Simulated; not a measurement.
Terminations of the (10-11) face of bulk hexagonal BN (AA') against the chemical potential of N. Δμ(N) runs from -2.55 eV (B-rich) to 0 (N-rich), a span set by the bulk's formation energy; reservoirs: alpha boron, ½ N2(g). Values are surface energies in J/m², without vibrational terms. Labels give the top and bottom planes as cut, before relaxation. The two stoichiometric slabs relax to practically the same surface, where the edges of neighbouring layers bond to each other and N lies slightly outermost, so the difference between their values is only rounding. Other terminations than these are not in the comparison.

These are PBE with D3(BJ) dispersion (plane waves to 420 eV, PAW) values and carry that method's errors.

```csv
Δμ(N) (eV),N / N (stoichiometric),B / B (stoichiometric),B / B (excess 2 B)
-2.55,1.73,1.74,3.76
-2.04,1.73,1.74,4.23
-1.53,1.73,1.74,4.70
-1.02,1.73,1.74,5.16
-0.51,1.73,1.74,5.63
0.00,1.73,1.74,6.10
```
